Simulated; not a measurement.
The parent structure is Si (space group Ia-3, No. 206; a = 6.658 Å).

(Cell as relaxed with PBE.)

Levels (PAW, earlier PAW set): PBE (420 eV, scalar-relativistic without spin-orbit coupling); PBEsol (420 eV, scalar-relativistic without spin-orbit coupling).

Each level relaxes its own structure.

| base | PBE | PBEsol |
|---|---|---|
| volume per atom | 18.45 Å³ | 17.98 Å³ |
| lattice parameter a | 6.658 Å | 6.601 Å |
| band gap | zero | zero |

Perturbation: every Si is replaced by Ru; the structure is relaxed again.

```csv
quantity,PBE,PBEsol
shortest interatomic distance,2.318 Å,?
band gap,zero,?
```

Problem. What does PBEsol give?

Solution. 
- shortest interatomic distance, PBEsol: 2.284 Å
- band gap, PBEsol: zero

PBE's shortest interatomic distance lies 0.034 Å above PBEsol's (1.5 %); the two agree on the band gap. Neither level is exact; PBEsol is the comparison here, not a measurement.

No phonon test of stability was made. As relaxed here, Ru is a hypothetical phase, not in the database extracts checked. All final runs are without spin polarisation. This is not the structure that Si has at room temperature and ambient pressure. The zero or small gap of Si can change with the level of theory.
